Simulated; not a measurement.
Response to strain in ZnO

Take ZnO in the wurtzite structure (space group P6_3mc, No. 186; a = 3.2300 Å, c = 5.2144 Å) as the base. Axes: x lies along a and z along c of the hexagonal cell.

Strains are applied to the cell and any free atomic positions relax.

Level of theory: DFT with PBEsol, PAW potentials and a 420 eV plane-wave cutoff, scalar-relativistic without spin-orbit coupling.

Notes on the quantities. pressure: mean of the normal stresses, compression positive; energy relative to the base: free energy F.

| case | electron mass | volume per atom | width of the top valence band | pressure | energy relative to the base |
|---|---|---|---|---|---|
| base | 0.13 mₑ (at Γ) | 11.78 Å³ | 1.83 eV | 0.00 GPa | 0 meV/atom |
| uniaxial strain ε_zz = −3.00 % | 0.15 mₑ along z, 0.14 mₑ across (at Γ) | 11.42 Å³ | 1.94 eV | 4.59 GPa | +7.1 meV/atom |
| uniaxial strain ε_zz = −2.40 % | 0.15 mₑ along z, 0.14 mₑ across (at Γ) | 11.50 Å³ | 1.91 eV | 3.63 GPa | +4.6 meV/atom |
| uniaxial strain ε_zz = −1.80 % | 0.15 mₑ along z, 0.14 mₑ across (at Γ) | 11.57 Å³ | 1.88 eV | 2.69 GPa | +2.6 meV/atom |
| uniaxial strain ε_zz = −1.20 % | – | 11.64 Å³ | 1.85 eV | ? | ? |
| uniaxial strain ε_zz = −0.60 % | 0.14 mₑ (at Γ) | 11.71 Å³ | 1.83 eV | 0.88 GPa | +0.3 meV/atom |

Task: Complete the table.

Result: 
- uniaxial strain ε_zz = −1.20 %, pressure: 1.78 GPa
- uniaxial strain ε_zz = −1.20 %, energy relative to the base: +1.1 meV/atom

The levels and masses belong to the bands next to the band gap. Effective masses come from finite differences of ±0.01 Å⁻¹. No phonon test of stability was made.
